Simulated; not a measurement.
Start of a relaxation of Re 2H (hh) (the hcp structure, rhenium's stable form):

```yaml
crystal:
  lattice:
    - [2.77186, 0.00000, 0.00000]
    - [-1.38593, 2.40050, 0.00000]
    - [0.00000, 0.00000, 4.52643]
  atoms:
    - { symbol: Re, position: [0.00000, 0.00000, 0.00000] }
    - { symbol: Re, position: [0.33333, 0.66667, 0.50000] }
```

Method: PBE (plane waves to 420 eV, PAW). No spin–orbit coupling. Its k-point mesh 27×27×24, Fermi–Dirac width 0.1 eV.

Held fixed: nothing of the cell; free forces relaxed under 0.01 eV/Å.

### Question
What does it relax into, and how much energy is released?

### Answer
The energy falls by 0.005 eV, and the end has space group P6_3/mmc, which the start had and the run cannot lower.

```yaml
crystal:
  lattice:
    - [2.77640, 0.00000, 0.00000]
    - [-1.38820, 2.40443, 0.00000]
    - [0.00000, 0.00000, 4.48074]
  atoms:
    - { symbol: Re, position: [0.00000, 0.00000, 0.00000] }
    - { symbol: Re, position: [0.33333, 0.66667, 0.50000] }
```
